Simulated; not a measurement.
The parent structure is ZnSiP2 in the chalcopyrite structure (space group I-42d, No. 122).

```
CELL_PARAMETERS angstrom
     -2.65320     2.65320     5.18990
      2.65320    -2.65320     5.18990
      2.65320     2.65320    -5.18990
ATOMIC_POSITIONS crystal
  Zn 0.00000 0.00000 0.00000
  Zn 0.75000 0.25000 0.50000
  Si 0.50000 0.50000 0.00000
  Si 0.25000 0.75000 0.50000
  P  0.87500 0.86208 0.48708
  P  0.13792 0.62500 0.01292
  P  0.37500 0.38792 0.51292
  P  0.61208 0.12500 0.98708
```

Cartesian axes are those of the cell as printed.

Calculations: LDA, spin-orbit coupling left out.

Now apply this change: an isotropic linear strain of +1.50 %; the atoms relax in the strained cell.

Q: Predict the stress tensor and what it implies for the stiffness.

A: Stress of the strained cell less that of the base (GPa, compression positive):
```
  -3.95    0.00    0.00
   0.00   -3.95    0.00
   0.00    0.00   -3.99
```

Then B = −ΔP/(ΔV/V₀) with ΔV/V₀ = 0.0457 gives secant stiffness values (nonlinear terms included at this strain): B (at held cell shape, above the free-shape value) ≈ 87 GPa.

As a check, the harmonic strain energy −½ V₀ Δσ:ε is 10 meV/atom; the computed energy rise is 11 meV/atom.

Stability against distortions was not tested.
